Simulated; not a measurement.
A set of cells, compared by their band gap.

Cell A: FeS2 (Pa-3), 12 atoms in the cell; spin state with PBE: no moments, k-point mesh 6×6×6 on the run's own vectors.
```cif
data_Fe4S8
_chemical_formula_sum 'Fe4 S8'
_space_group_name_H-M_alt 'Pa-3'
_space_group_IT_number 205
_space_group_name_Hall '-P 2ac 2ab 3'
_cell_length_a 5.40335
_cell_length_b 5.40335
_cell_length_c 5.40335
_cell_angle_alpha 90.000
_cell_angle_beta 90.000
_cell_angle_gamma 90.000
loop_
_atom_site_label
_atom_site_type_symbol
_atom_site_symmetry_multiplicity
_atom_site_Wyckoff_symbol
_atom_site_fract_x
_atom_site_fract_y
_atom_site_fract_z
_atom_site_occupancy
Fe1 Fe 4 a 0.00000 0.00000 0.00000 1
S1 S 8 c 0.38263 0.38263 0.38263 1
```

Cell B: RuS2 (Pa-3), 12 atoms in the cell; spin state with PBE: run without spin, k-point mesh 6×6×6 on the run's own vectors.
```xyz
12
Lattice="5.6490 0.0000 0.0000 0.0000 5.6490 0.0000 0.0000 0.0000 5.6490" Properties=species:S:1:pos:R:3 pbc="T T T"
Ru     0.0000     2.8245     2.8245
Ru     2.8245     2.8245     0.0000
Ru     2.8245     0.0000     2.8245
Ru     0.0000     0.0000     0.0000
S      2.1843     0.6401     5.0088
S      3.4646     5.0088     0.6401
S      0.6401     5.0088     2.1843
S      5.0088     0.6401     3.4646
S      5.0088     2.1843     0.6401
S      0.6401     3.4646     5.0088
S      3.4646     3.4646     3.4646
S      2.1843     2.1843     2.1843
```

Computed with an electronic-structure code (plane waves, PAW), the program's default PAW set, cutoff 500 eV. The structures are at rest with PBE; other levels are single points on them. Neutral cells; Fermi-Dirac smearing of at most 0.05 eV in the solids, energies taken to zero width. The lattices are those relaxed with PBE, so at other levels the solids can be strained. No structure search was made; lower ones may exist. The d electrons get no Hubbard U. The runs are scalar-relativistic, without spin-orbit coupling. A dispersion term ran beside these levels; it doesn't touch the electrons. Gaps are highest filled to lowest empty Kohn-Sham level on the run's k-point mesh, states of defects and surfaces included; edges off the mesh make the true gap smaller, and under 0.08 eV counts as none.

**Question.** Predict the band gap (eV) of each cell with r2SCAN.

**Answer.** 
```json
[
 {"cell": "A", "r2SCAN": "0.67"},
 {"cell": "B", "r2SCAN": "0.77 (indirect)"}
]
```

With r2SCAN the value of B exceeds that of A by 0.1 eV.

The program is a first-principles code.
